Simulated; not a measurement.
Ti vacancy (V_Ti) in rock-salt TiN (start: the Ti site; 64-site cell, 4×4×4 shifted sampling), charge 0. Computed with PBE, PAW (plane waves to 420 eV).

* **total energy of the defect cell**: -89884.5299 eV
* **total energy of the perfect cell**: -92387.5600 eV
* **μ(Ti) in hcp Ti, atoms added −1**: -2499.6668 eV
* **Δμ(Ti), Ti-rich**: 0.000 eV

Question: Work out the formation energy.

Answer: E_f = E(defect) − E(perfect) − Σ n μ = 2503.030 − (2499.667) = 3.36 eV.
